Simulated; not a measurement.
## Ga2O3 with two functionals, isotropic strain +4.69 %

Base system: Ga₂O₃ (space group C2/m, No. 12; a = 12.455 Å, b = 3.083 Å, c = 5.878 Å, α = γ = 90.00°, β = 103.70°).

(Cell as relaxed with PBE.)

Levels (PAW): PBE (420 eV, without spin-orbit coupling); PBEsol (420 eV, no SOC).

Each level relaxes its own structure.

```csv
base,PBE,PBEsol
volume per atom,10.97 Å³,10.56 Å³
band gap,2.01 eV,2.22 eV
```

Now apply this change: every lattice vector is stretched by 4.69 %, atoms relaxed at fixed cell.

| quantity | PBE | PBEsol |
|---|---|---|
| pressure (mean of the normal stresses, compression positive) | -16.22 GPa | ? |
| energy relative to the base (free energy F) | +92 meV/atom | ? |
| shift of the gap caused by the change | -0.98 eV | ? |

Question: What does PBEsol give?

Answer: 
- pressure (mean of the normal stresses, compression positive), PBEsol: -17.82 GPa
- energy relative to the base (free energy F), PBEsol: +97 meV/atom
- shift of the gap caused by the change, PBEsol: -1.00 eV

PBE's pressure lies 1.60 GPa above PBEsol's; PBE's energy relative to the base lies 5.0 meV/atom below PBEsol's. Neither level is exact; PBEsol is the comparison here, not a measurement.

Semilocal Kohn–Sham gaps tend to fall short of experiment. No phonon test of stability was made.
